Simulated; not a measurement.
Input for SrZrO3/KNbO3 cubic perovskite (001) superlattice K3Nb4Sr5Zr4O24 on KNbO3, with like interfaces (both SrO/NbO2, which leaves one electron per cell beyond closed-shell ions, so the cell is an electron-doped metal; SrZrO3 and KNbO3 held in this type, which need not be the stable form; untilted and non-polar, as the cell's symmetry holds it, where a distortion can lie lower):

Input:
```yaml
crystal:
  lattice:
    - [4.026430061, 0.0, 0.0]
    - [0.0, 4.026430061, 0.0]
    - [0.0, 0.0, 33.045982577]
  atoms:
    - { symbol: Sr, position: [0.0, 0.0, 0.0] }
    - { symbol: O, position: [0.5, 0.5, 0.0] }
    - { symbol: Zr, position: [0.5, 0.5, 0.0637276] }
    - { symbol: O, position: [0.5, 0.0, 0.0637276] }
    - { symbol: O, position: [0.0, 0.5, 0.0637276] }
    - { symbol: Sr, position: [0.0, 0.0, 0.1274552] }
    - { symbol: O, position: [0.5, 0.5, 0.1274552] }
    - { symbol: Zr, position: [0.5, 0.5, 0.1911829] }
    - { symbol: O, position: [0.5, 0.0, 0.1911829] }
    - { symbol: O, position: [0.0, 0.5, 0.1911829] }
    - { symbol: Sr, position: [0.0, 0.0, 0.2549105] }
    - { symbol: O, position: [0.5, 0.5, 0.2549105] }
    - { symbol: Zr, position: [0.5, 0.5, 0.3186381] }
    - { symbol: O, position: [0.5, 0.0, 0.3186381] }
    - { symbol: O, position: [0.0, 0.5, 0.3186381] }
    - { symbol: Sr, position: [0.0, 0.0, 0.3823657] }
    - { symbol: O, position: [0.5, 0.5, 0.3823657] }
    - { symbol: Zr, position: [0.5, 0.5, 0.4460934] }
    - { symbol: O, position: [0.5, 0.0, 0.4460934] }
    - { symbol: O, position: [0.0, 0.5, 0.4460934] }
    - { symbol: Sr, position: [0.0, 0.0, 0.509821] }
    - { symbol: O, position: [0.5, 0.5, 0.509821] }
    - { symbol: Nb, position: [0.5, 0.5, 0.5721456] }
    - { symbol: O, position: [0.5, 0.0, 0.5721456] }
    - { symbol: O, position: [0.0, 0.5, 0.5721456] }
    - { symbol: K, position: [0.0, 0.0, 0.6330672] }
    - { symbol: O, position: [0.5, 0.5, 0.6330672] }
    - { symbol: Nb, position: [0.5, 0.5, 0.6939889] }
    - { symbol: O, position: [0.5, 0.0, 0.6939889] }
    - { symbol: O, position: [0.0, 0.5, 0.6939889] }
    - { symbol: K, position: [0.0, 0.0, 0.7549105] }
    - { symbol: O, position: [0.5, 0.5, 0.7549105] }
    - { symbol: Nb, position: [0.5, 0.5, 0.8158321] }
    - { symbol: O, position: [0.5, 0.0, 0.8158321] }
    - { symbol: O, position: [0.0, 0.5, 0.8158321] }
    - { symbol: K, position: [0.0, 0.0, 0.8767537] }
    - { symbol: O, position: [0.5, 0.5, 0.8767537] }
    - { symbol: Nb, position: [0.5, 0.5, 0.9376754] }
    - { symbol: O, position: [0.5, 0.0, 0.9376754] }
    - { symbol: O, position: [0.0, 0.5, 0.9376754] }
basis:
  ecutwfc: 420
  ecutrho_ratio: 4
  xc_grid: 2
kpoints:
  mp_grid: { grid: [9, 9, 1] }
hamiltonian:
  xc: pbe
  dispersion: none
  pseudopotentials: { kind: paw }
scf:
  n_extra_bands: 43
  occupations: { method: fermi_dirac, width: 0.05 }
output:
  forces: true
  stress: true
  eigenstates:
    kpoints:
      - [0, 0, 0]
      - [0, 0, 0.5]
      - [0.5, 0.5, 0]
      - [0.5, 0, 0]
      - [0, 0.5, 0]
    e_range: [-4.0, 6.0]
    localisation: true
relax:
  f_tol: 0.02
  max_steps: 60
  cell: { fix: [a, b, angles], stress_tol: 0.08 }
```

Level of theory: PBE (plane waves to 420 eV, PAW). Spin–orbit coupling is left out; the runs are not spin-polarised. Its k-point mesh 9×9×1, Fermi–Dirac width 0.05 eV.

What does the end of the output print (band table and long remarks left out, numbers rounded to eight decimals)?


```
SCF converged after 7 iterations
Free energy (F): -70954.668886 eV
Harris-Foulkes:  -70954.668886 eV  (|F-HF|=9.31e-10)
Internal energy: -70954.636410 eV  (E = F + TS)
E sigma→0 (E₀):  -70954.652648 eV
Entropy (-TS):   -0.032476 eV (-0.812 meV/atom)
Fermi energy:    11.311018 eV
--- Per-component energies (eV) ---
  E_band       = -1477.084674
  E_kinetic    = 9147.087962
  E_local      = -19175.346814  (includes V_loc(G=0)·N_el)
  E_nonlocal   = 2955.857660
  E_hartree    = 6347.553225
  E_xc         = -4420.834582
  E_vxc        = -5217.700378  (∫ρ·V_xc dr)
  E_paw        = -43709.881946  (= ΣΔE_a)
  E_vpaw       = -1882.148075  (= ΣTr[D̂ρ^β])
  E_aug_tail   = 0.058924  (compensation charges beyond the density's cutoff)
  E_ewald      = -22099.130840
  E_smearing   = -0.032476  (= −TS)
  E_closure    = 0.000000  (closes the sum)
  Σ components = -70954.668886   (vs F -70954.668886, Δ=0.00e0)
--- Forces (eV/Å), atoms counted from 1 ---
  atom   1  Sr     0.00000000     0.00000000     0.00038508
  atom   2  O      0.00000000     0.00000000     0.00978806
  atom   3  Zr     0.00000000     0.00000000    -0.01481353
  atom   4  O     0.00000000     0.00000000    -0.00160074
  atom   5  O     0.00000000     0.00000000    -0.00160074
  atom   6  Sr     0.00000000     0.00000000     0.00428267
  atom   7  O      0.00000000     0.00000000     0.00331794
  atom   8  Zr    0.00000000     0.00000000    -0.00033768
  atom   9  O      0.00000000     0.00000000    -0.00017593
  atom  10  O      0.00000000     0.00000000    -0.00017593
  atom  11  Sr    0.00000000     0.00000000     0.00000000
  atom  12  O     0.00000000    0.00000000     0.00000000
  atom  13  Zr    0.00000000     0.00000000     0.00033768
  atom  14  O      0.00000000     0.00000000     0.00017593
  atom  15  O      0.00000000     0.00000000     0.00017593
  atom  16  Sr     0.00000000     0.00000000    -0.00428267
  atom  17  O      0.00000000     0.00000000    -0.00331794
  atom  18  Zr     0.00000000     0.00000000     0.01481353
  atom  19  O     0.00000000     0.00000000     0.00160074
  atom  20  O     0.00000000     0.00000000     0.00160074
  atom  21  Sr     0.00000000     0.00000000    -0.00038508
  atom  22  O      0.00000000     0.00000000    -0.00978806
  atom  23  Nb     0.00000000     0.00000000     0.00635278
  atom  24  O     0.00000000     0.00000000    -0.00284005
  atom  25  O     0.00000000     0.00000000    -0.00284005
  atom  26  K      0.00000000     0.00000000    -0.00317429
  atom  27  O     0.00000000     0.00000000     0.00133714
  atom  28  Nb    0.00000000     0.00000000    -0.00038062
  atom  29  O     0.00000000     0.00000000    -0.00106269
  atom  30  O     0.00000000     0.00000000    -0.00106269
  atom  31  K     0.00000000     0.00000000     0.00000000
  atom  32  O      0.00000000    0.00000000     0.00000000
  atom  33  Nb    0.00000000     0.00000000     0.00038062
  atom  34  O     0.00000000     0.00000000     0.00106269
  atom  35  O     0.00000000     0.00000000     0.00106269
  atom  36  K      0.00000000     0.00000000     0.00317429
  atom  37  O     0.00000000     0.00000000    -0.00133714
  atom  38  Nb     0.00000000     0.00000000    -0.00635278
  atom  39  O     0.00000000     0.00000000     0.00284005
  atom  40  O     0.00000000     0.00000000     0.00284005
  max |Σ_I F_I| component: 3.47e-18 eV/Å
--- Stress (GPa, compression-positive) ---
        7.824190       0.000000       0.000000
        0.000000       7.824190      0.000000
        0.000000      0.000000       0.014568
  P = ⅓ Tr σ = 5.2210 GPa (52.210 kbar)
--- Relaxed structure (7 steps of the walk, 7 accepted, 1 SCFs on fresh bases) ---
  F+E_penalty+E_count = -70954.66888632 eV   max|allowed force component| = 1.481e-2 eV/Å   (the final SCF, on the basis selected at the relaxed cell)
  cell:  # Å, volume = 538.2594 Å³
    - [4.02643006, 0.0, 0.0]
    - [0.0, 4.02643006, 0.0]
    - [0.0, 0.0, 33.20101255]
  atoms:
    - { symbol: Sr, position: [0.0, 0.0, -0.00131652] }
    - { symbol: O, position: [0.5, 0.5, -0.00110322] }
    - { symbol: Zr, position: [0.5, 0.5, 0.06317720] }
    - { symbol: O, position: [0.5, 0.0, 0.06317520] }
    - { symbol: O, position: [0.0, 0.5, 0.06317520] }
    - { symbol: Sr, position: [0.0, 0.0, 0.12678899] }
    - { symbol: O, position: [0.5, 0.5, 0.12693843] }
    - { symbol: Zr, position: [0.5, 0.5, 0.19095211] }
    - { symbol: O, position: [0.5, 0.0, 0.19093633] }
    - { symbol: O, position: [0.0, 0.5, 0.19093633] }
    - { symbol: Sr, position: [0.0, 0.0, 0.25491049] }
    - { symbol: O, position: [0.5, 0.5, 0.25491049] }
    - { symbol: Zr, position: [0.5, 0.5, 0.31886887] }
    - { symbol: O, position: [0.5, 0.0, 0.31888465] }
    - { symbol: O, position: [0.0, 0.5, 0.31888465] }
    - { symbol: Sr, position: [0.0, 0.0, 0.38303199] }
    - { symbol: O, position: [0.5, 0.5, 0.38288255] }
    - { symbol: Zr, position: [0.5, 0.5, 0.44664378] }
    - { symbol: O, position: [0.5, 0.0, 0.44664578] }
    - { symbol: O, position: [0.0, 0.5, 0.44664578] }
    - { symbol: Sr, position: [0.0, 0.0, 0.51113750] }
    - { symbol: O, position: [0.5, 0.5, 0.51092420] }
    - { symbol: Nb, position: [0.5, 0.5, 0.57302055] }
    - { symbol: O, position: [0.5, 0.0, 0.56825671] }
    - { symbol: O, position: [0.0, 0.5, 0.56825671] }
    - { symbol: K, position: [0.0, 0.0, 0.63432197] }
    - { symbol: O, position: [0.5, 0.5, 0.63092896] }
    - { symbol: Nb, position: [0.5, 0.5, 0.69499045] }
    - { symbol: O, position: [0.5, 0.0, 0.69351290] }
    - { symbol: O, position: [0.0, 0.5, 0.69351290] }
    - { symbol: K, position: [0.0, 0.0, 0.75491049] }
    - { symbol: O, position: [0.5, 0.5, 0.75491049] }
    - { symbol: Nb, position: [0.5, 0.5, 0.81483053] }
    - { symbol: O, position: [0.5, 0.0, 0.81630808] }
    - { symbol: O, position: [0.0, 0.5, 0.81630808] }
    - { symbol: K, position: [0.0, 0.0, 0.87549901] }
    - { symbol: O, position: [0.5, 0.5, 0.87889202] }
    - { symbol: Nb, position: [0.5, 0.5, 0.93680043] }
    - { symbol: O, position: [0.5, 0.0, 0.94156427] }
    - { symbol: O, position: [0.0, 0.5, 0.94156427] }
```

Cost: roughly 22 core-minutes.
